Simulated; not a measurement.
## GaCuSe2: response to strain

Base system: GaCuSe2 in the chalcopyrite structure (space group I-42d, No. 122; a = 5.6083 Å, c = 11.0975 Å). Axes: x, y, z lie along a, b, c of the conventional cell.

Strains are applied to the cell and any free atomic positions relax; under biaxial strain the out-of-plane vector relaxes too.

Calculations: r2SCAN (PAW; 500 eV plane waves; scalar-relativistic without spin-orbit coupling).

Notes on the quantities. energy relative to the base: free energy F; pressure: mean of the normal stresses, compression positive.

```tsv
change	energy relative to the base	pressure	band gap
base	0 meV/atom	0.00 GPa	0.57 eV
biaxial strain −2.35 %, plane normal [001], relaxed out of plane	+6.8 meV/atom	1.45 GPa	0.65 eV
biaxial strain +0.67 %, plane normal [001], relaxed out of plane	+0.5 meV/atom	-0.38 GPa	0.53 eV
biaxial strain +1.06 %, plane normal [001], relaxed out of plane	+1.3 meV/atom	-0.59 GPa	0.52 eV
isotropic strain −1.27 %	+7.2 meV/atom	2.93 GPa	0.74 eV
tensor shear ε_yz = +2.88 %	+10 meV/atom	0.04 GPa	0.47 eV
```

Whether these cells are dynamically stable was not tested. All final runs are without spin polarisation.
